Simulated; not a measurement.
System: SrO2 (I4/mmm, No. 139; cell taken from a computed entry). Method: PBE-D3(BJ) (plane waves, PAW).

Settings: plane-wave cutoff 500 eV, 16×16×16 k mesh, Fermi–Dirac smearing 0.05 eV, scalar-relativistic PAW data made under PBE.

Cell (relaxed at this level):

Space group I4/mmm (No. 139); a = 3.540 Å, b = 3.540 Å, c = 6.706 Å, α = 90.00°, β = 90.00°, γ = 90.00°

| atom | site | symmetry | x | y | z |
|---|---|---|---|---|---|
| Sr | 2a | 4/mmm | 0.0000 | 0.0000 | 0.0000 |
| O | 4e | 4mm | 0.0000 | 0.0000 | 0.3883 |
(The calculation used a cell of 3 atoms; values per cell refer to that cell.)

What does this level give for the band gap?


band gap: 3.03 eV (on the SCF k mesh)

Note: the relaxation could not lower the start's symmetry, so the cell can be a saddle point above a distorted one.

Spin–orbit coupling is not included.

The computed numbers hold no vibrational or temperature effects.
